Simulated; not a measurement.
Li2Se: pressure series

The reference is Li2Se in the anti-fluorite structure (space group Fm-3m, No. 225; a = 6.006 Å).

Cell and atoms are relaxed at each pressure.

All numbers come from PBE, PAW, 420 eV (without spin-orbit coupling).

| pressure (GPa) | band gap (eV) |
|---|---|
| -2 | 3.03 |
| -1 | 3.00 |
| 0 | 2.98 |
| 0.3 | 2.97 |
| 0.7 | 2.97 |
| 1.5 | 2.95 |
| 5 | 2.87 |
| 7.5 | ? |
| 10 | 2.76 |

### Question
Fit E_g = E₀ + αP + βP² to the rows shown and predict the withheld row.

### Answer
Least squares on the printed values gives E₀ = 2.98 eV, α = -22.4 meV/GPa, β = 0.033 meV/GPa² (largest residual 0.00 eV); this predicts 2.81 eV, and the run gives 2.81 eV, in agreement.

Load acts through the strain it causes; cell and atoms are relaxed under it. Stability against distortions was not tested. No other phases were tried under pressure.
